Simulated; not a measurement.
## ZnS (P3m1, No. 156, 20 atoms in the cell; start mp-557308; a measured phase of this formula has another space group)

The numbers are results of PBEsol (plane waves, PAW), not measurements.

Settings: plane-wave cutoff 520 eV, 12×12×2 k mesh (along the axes of the cell as run), Fermi–Dirac smearing 0.01 eV, scalar-relativistic PAW data made under PBE.

Cell (relaxed at this level):

Space group P3m1 (No. 156); a = b = 3.786 Å, c = 30.947 Å, α = β = 90.00°, γ = 120.00°

```csv
atom,site,symmetry,x,y,z
Zn,1a,3m.,0.0000,0.0000,0.5999
Zn,1c,3m.,0.6667,0.3333,0.2001
Zn,1c,3m.,0.6667,0.3333,0.7999
Zn,1b,3m.,0.3333,0.6667,0.6998
Zn,1a,3m.,0.0000,0.0000,0.3001
Zn,1a,3m.,0.0000,0.0000,0.0001
Zn,1b,3m.,0.3333,0.6667,0.9000
Zn,1c,3m.,0.6667,0.3333,0.5000
Zn,1b,3m.,0.3333,0.6667,0.1002
Zn,1b,3m.,0.3333,0.6667,0.4000
S,1a,3m.,0.0000,0.0000,0.0752
S,1a,3m.,0.0000,0.0000,0.6749
S,1b,3m.,0.3333,0.6667,0.9749
S,1b,3m.,0.3333,0.6667,0.4750
S,1c,3m.,0.6667,0.3333,0.5749
S,1b,3m.,0.3333,0.6667,0.7748
S,1c,3m.,0.6667,0.3333,0.2751
S,1b,3m.,0.3333,0.6667,0.1751
S,1a,3m.,0.0000,0.0000,0.3750
S,1c,3m.,0.6667,0.3333,0.8750
```

```yaml
band_gap: 2.10 eV (on the SCF k mesh)
```

Note: the relaxation could not lower the start's symmetry, so the cell can be a saddle point above a distorted one.

Computing time: around 17 core-minutes (rough).

A start named mp-… is a Materials Project structure, which need not be a measured phase.

The program is a first-principles code.
